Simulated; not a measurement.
Surface: Si(111) 1x1 surface, 6 top atoms, 3 bilayers, bottom bilayer H-capped and fixed, every top atom capped by Cl; cell 11.5 x 6.6 Å; about 9 Å thick over its heavy atoms, 18 atoms held. The numbers are results of PBE-D3(BJ) (plane waves to 420 eV, PAW), not measurements. k mesh 1 x 2 x 1. Some slab states, those with an expected open shell, are spin-polarised and the others are not. Slab thickness, cell and mesh are as stated and are not converged limits. All energies are electronic energies at 0 K, without vibrations. Relaxed states are local minima reached from one prepared geometry each.

One HCl a cell is brought to the product of an earlier step (HCl adds across Si-Si bond number 2 of a surface Si: Cl to it, H to its neighbour). In this local minimum H(p1), left by an earlier HCl, bridges Si(20) and Si(23) instead of capping one Si. Relaxed result near the molecule:

```
atom    x (Å)   y (Å)   z (Å)
------  -----  ------  ------
Si(17)  6.547  -3.493  10.476
Si(18)  5.716   0.966  10.342
Si(19)  3.948  -2.178   8.580
Si(20)  5.718   1.486   6.954
Si(21)  3.751  -2.251   6.287
Si(22)  3.863   2.157   5.614
Si(23)  5.777  -1.344   5.614
Cl(30)  2.717  -0.556  11.311
Cl(31)  7.941   2.639  11.933
Si(35)  7.862  -2.259   8.945
Si(37)  7.719  -2.304   6.544
Si(38)  7.598   2.154   5.658
Cl(46)  8.344  -0.651  11.835
Cl(p0)  5.345   0.874  12.421
H(p1)   5.667  -0.127   6.680
Cl(q0)  5.289  -2.249  11.522
H(q1)   5.258  -2.906   8.714
Cl(r0)  6.689  -1.570  14.992
H(r1)   6.432  -0.797  13.984
```

Q: What is the adsorption energy against the free HCl and the slab before, and how much of it is dispersion?

A: -0.19 eV (negative: bound); the D3 term gives -0.15 eV of it. Its closest contact to the surface is H(r1) to Cl(p0) at 2.53 Å; the H points almost straight at this Cl, a weak hydrogen bond at most, and no covalent bond to the surface forms, so it is physisorbed.
